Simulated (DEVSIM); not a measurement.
Structure: abrupt In0.49Ga0.51P p-n junction, at 350 K.

```
layer (left to right)       material  thickness (μm)  Nd (cm⁻³)  Na (cm⁻³)  τn (s)  τp (s)
---------------------  -------------  --------------  ---------  ---------  ------  ------
1                      In0.49Ga0.51P            79.0          -     1.2e15    6e-8    6e-8
2                      In0.49Ga0.51P            4.80     1.2e15          -    6e-8    6e-8
```

Left contact: ohmic. Right contact: ohmic. Voltage is applied to the left contact. Recombination: SRH at mid-gap. Mobility is μmin + (μ − μmin)/(1 + (N/Nref)^α).

Constants are typed, rounded textbook-type inputs, not results; the design itself was drawn at random and stands for no fabricated device. Values at 300 K; Nc and Nv go as T^1.5, mobilities as T to minus their exponent, the gap by Varshni's rule with the affinity fixed.

| parameter | In0.49Ga0.51P |
|---|---|
| gap (eV) | 1.89 |
| affinity (eV) | 4 |
| permittivity | 11.8 |
| Nc (cm⁻³) | 9e17 |
| Nv (cm⁻³) | 1.3e19 |
| μn (cm²/Vs) | 1500 |
| μp (cm²/Vs) | 80 |
| μn,min | 400 |
| μp,min | 15 |
| Nref,n | 2e16 |
| Nref,p | 1.5e17 |
| αn | 0.7 |
| αp | 0.8 |
| T exponent of μn | 1.66 |
| T exponent of μp | 2 |
| Varshni α (eV/K) | 0.0005 |
| Varshni β (K) | 250 |

Model (solved in DEVSIM): 1D drift-diffusion, Boltzmann statistics, complete ionisation; no tunnelling, impact ionisation, image-force lowering or self-heating.

The doping Na of layer 1 was swept, all else fixed.

```
doping Na of layer 1 (cm^-3)  potential step across the device at zero bias (V)  largest field in the device at zero bias (V/cm)
----------------------------  -------------------------------------------------  -----------------------------------------------
3.6e13                                                                    1.270                                             3800
1.2e14                                                                    1.306                                              [?]
3.6e14                                                                    1.340                                            10000
1.2e15                                                                    1.376                                            16000
3.6e15                                                                    1.409                                            19000
1.2e16                                                                    1.445                                            22000
3.6e16                                                                    1.478                                            23000
```

Problem. Complete the blanks.

Solution. 
- 1.2e14, largest field in the device at zero bias (V/cm): 6500
